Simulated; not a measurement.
## What tensor shear ε_xz = +1.27 % does to CdSe

Start from CdSe in the zinc blende structure (space group F-43m, No. 216; a = 6.133 Å). Axes: x, y, z lie along the cube axes.

The change: a pure shear with ε_xz = ε_zx = 0.0127, atoms relaxed at fixed cell.

Calculations: DFT with r2SCAN, PAW potentials and a 500 eV plane-wave cutoff, no spin-orbit coupling, earlier PAW set. k-mesh 9×9×9 (Γ-centred); smearing 0.05 eV (Fermi–Dirac).

```tsv
quantity	base	changed	shift
volume per atom	28.84 Å³	28.84 Å³	0.00 Å³
space group	F-43m (No. 216)	Imm2 (No. 44)	–
shortest interatomic distance	265.6 pm	265.3 pm	-0.3 pm
energy relative to the base (free energy F)	0 meV/atom	+1.3 meV/atom	+1.3 meV/atom
pressure (mean of the normal stresses, compression positive)	0.01 GPa	0.00 GPa	-0.01 GPa
band gap	1.03 eV	0.97 eV	-0.06 eV
gap character	direct at Γ	direct at Γ	–
electron mass (principal values)	0.093 mₑ (at Γ)	0.093 mₑ (at Γ)	–
valence-band top at Γ (three highest levels, from the VBM)	0.00, 0.00, 0.00 eV	0.00, -0.06, -0.11 eV	–
largest internal atomic displacement	–	0.017 Å	–
stress (xx, yy, zz, yz, xz, xy; compression positive)	–	(0.00, -0.01, 0.00, 0.00, -0.57, 0.00) GPa	–
```

Final structure:

```
CELL_PARAMETERS angstrom
      0.03895     3.06666     3.06666
      3.10561     0.00000     3.10561
      3.06666     3.06666     0.03895
ATOMIC_POSITIONS crystal
  Se 0.75272 0.74728 0.75272
  Cd 0.99728 0.00272 0.99728
```

The cells carry an imposed strain or load. Effective masses come from finite differences of ±0.01 Å⁻¹. One number stands for values within 4 % of each other. Whether these cells are dynamically stable was not tested. Labels are those of the standard path for the cell's own space group.
